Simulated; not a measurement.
Take Mg2Si (space group Fm-3m, No. 225; a = 6.338 Å) as the base.

Now apply this change: a negative pressure, −1 GPa.

Levels (PAW): r2SCAN (500 eV, scalar-relativistic without spin-orbit coupling); HSE06+SOC (420 eV, with spin-orbit coupling).

The geometry is relaxed with r2SCAN.

r2SCAN valence-band top at Γ: 0.00, 0.00, 0.00 eV
r2SCAN lowest conduction level above the VBM at special points: X 0.47 eV; K 1.00 eV; U 1.00 eV; Γ 2.39 eV

Task: How does going to HSE06+SOC change the valence-band top at Γ and lowest conduction level above the VBM at special points?

Result: The valence-band top at Γ (three highest Kramers pairs, from the VBM) goes from 0.00, 0.00, 0.00 eV to 0.00, 0.00, -0.04 eV; the lowest conduction level above the VBM at special points goes from X 0.47 eV; K 1.00 eV; U 1.00 eV; Γ 2.39 eV to X 0.57 eV; K 1.12 eV; U 1.12 eV; Γ 2.41 eV. The threefold valence maximum splits by Δso ≈ 36 meV.

Single points use the geometry relaxed with r2SCAN. Their cutoffs differ, which shifts pressures a little. HSE06 was sampled on its mesh, a few special points and the semilocal edge points, so its gap is an upper bound. The spin-orbit shifts are approximate. The levels and masses belong to the bands next to the band gap. Load acts through the strain it causes; cell and atoms are relaxed under it. Stability against distortions was not tested.
